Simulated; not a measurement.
Worked calculations on one periodic cell of amorphous germanium oxide (Ge₁₈O₃₆): Ge18O36, 54 atoms, volume 908.3 Å³, made by a melt-quench on the CHGNet potential and relaxed with DFT. O atoms were pushed apart under 1.9 Å during the dynamics, to hinder bonds among them. It is a model cell: composition and starting density were chosen by hand, and all elements were melted together. Cycles of charging were run to anneal it. All values below come from PBE, scalar-relativistic without spin-orbit coupling (plane waves to 420 eV, PAW). Sampling: a 2×2×2 Γ-centred mesh; Fermi-Dirac width 0.02 eV; no spin polarisation. Its volume was relaxed, its shape was held as a cube, and it stands at a mean pressure of 0.0 GPa with stress components up to 2.3 GPa; the relaxation ran on the zone centre alone. Its density went from a set 3.71 to 3.44 g/cm³. The cell is small and was quenched far faster than a real film, so it is one sample of the glass.

Problem. Count formal charges (Ge +4, O -2). What does the count lead one to expect at the Fermi level, and what does the calculation give?

Solution. 18 × (+4) + 36 × (-2) = 0. The charges balance, so the anion-derived valence states can be full and a gap can open. On this mesh the highest filled and lowest empty level lie 2.74 eV apart, the PBE gap of this cell.

Four energies for an added electron at PBE on the zone centre alone (charged cells in a uniform background, spin-polarised): neutral at the neutral geometry -97729.458 eV; charged at the neutral geometry -97724.909 eV; charged and relaxed -97724.943 eV; neutral at the charged geometry -97729.420 eV.

Problem. Find the two relaxation energies and their sum, the reorganisation energy.

Solution. On charging: -97724.909 − (-97724.943) = 0.034 eV. On discharging: -97729.420 − (-97729.458) = 0.038 eV. The sum is 0.072 eV. The carrier's level spreads over 44 of the 54 atoms' worth, more than a fifth of the atoms or a third of the atoms of its main element (six at least), and the sum is small, so it counts as a band carrier, whose relaxation energy shrinks as the cell grows. PBE's self-interaction favours spread-out carriers, so a hybrid can localise more.

Four energies for a hole at PBE on the zone centre alone (charged cells in a uniform background, spin-polarised): neutral at the neutral geometry -97729.458 eV; charged at the neutral geometry -97731.124 eV; charged and relaxed -97731.213 eV; neutral at the charged geometry -97729.308 eV.

Problem. Find the two relaxation energies and their sum, the reorganisation energy.

Solution. On charging: -97731.124 − (-97731.213) = 0.089 eV. On discharging: -97729.308 − (-97729.458) = 0.150 eV. The sum is 0.239 eV. The carrier's level spreads over 12 of the 54 atoms' worth, far fewer than the added electron's 44, and the sum is larger, so it counts as partly localised, with its largest share on one O atom with neighbours Ge 1.77 Å, Ge 1.77 Å (neutral geometry). The values are uncorrected: the image energy of a point charge in this cell, 2.84 × 14.40 / (2 × 9.7) = 2.1 eV before screening, is screened by electrons alone at the fixed geometry and by ions too after relaxing, and the carrier can be spread before it relaxes, so the charging term can be off by up to that value times 1/ε∞, some tenths of an eV. The discharging term compares two neutral cells, so the images touch it only through the relaxed geometry. PBE's self-interaction favours spread-out carriers, so a hybrid can localise more.
